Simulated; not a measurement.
```
CELL_PARAMETERS angstrom
      5.01764     0.00000     0.00000
     -2.50882     4.34540     0.00000
      0.00000     0.00000    28.00000
ATOMIC_POSITIONS crystal
  B  0.16916 0.33753 0.34384
  B  0.16837 0.83084 0.34384
  B  0.66667 0.33333 0.33116
  B  0.66247 0.83163 0.34384
  N  0.33555 0.16733 0.33843
  N  0.33333 0.66667 0.33897
  N  0.83267 0.16822 0.33843
  N  0.83178 0.66445 0.33843
  Ti 0.00000 0.00000 0.41507
  Ti 0.33333 0.66667 0.42309
  Ti 0.66667 0.33333 0.41002
  Ti 0.96385 0.29860 0.49640
  Ti 0.33475 0.03615 0.49640
  Ti 0.70140 0.66525 0.49640
  Ti 0.00000 0.00000 0.58134
  Ti 0.33333 0.66667 0.57652
  Ti 0.66667 0.33333 0.58095
  Ti 0.00000 0.33333 0.65705
  Ti 0.33333 0.00000 0.65705
  Ti 0.66667 0.66667 0.65705
```

Computed with PBE+D3(BJ) (plane waves to 420 eV, PAW). Scalar-relativistic, without spin–orbit coupling; the runs are not spin-polarised. Its k-point mesh 9×9×1, Fermi–Dirac width 0.05 eV. A dipole correction is on.

Problem. Name the layers and their stacking, and give its binding and band alignment.

Solution. Ti-slab (√3×√3) on hBN (2×2), twisted by 150.0° (the planes next to the gap being B/N below and Ti above; layers strained to one cell); the local minimum reached from a spacing of 2.1 Å, and another start can end elsewhere.
The step of the vacuum level across the stack (top less bottom) comes out as +1.26 eV and the in-plane strain of Ti-slab against the same thin slab relaxed alone comes out as +0.6 %. The interaction energy of the frozen layers is -115.1 meV/Å² and the end of the far start of the same cell is spacing 1.85 Å, energy 0.0 meV/Å² against this one. The interaction energy without the D3 term at this geometry is -60.0 meV/Å², the work functions of the lower and upper faces is 3.22 and 4.48 eV and the estimate of the barrier from a rigid shift of the sheet's edges is withheld, since binding this strong or this close can mix the sheet's bands with the metal's. The work function of the free Ti-slab face is 4.37 eV and the electron barrier by the Schottky–Mott rule, from the layers frozen as in the stack is 2.59 eV.
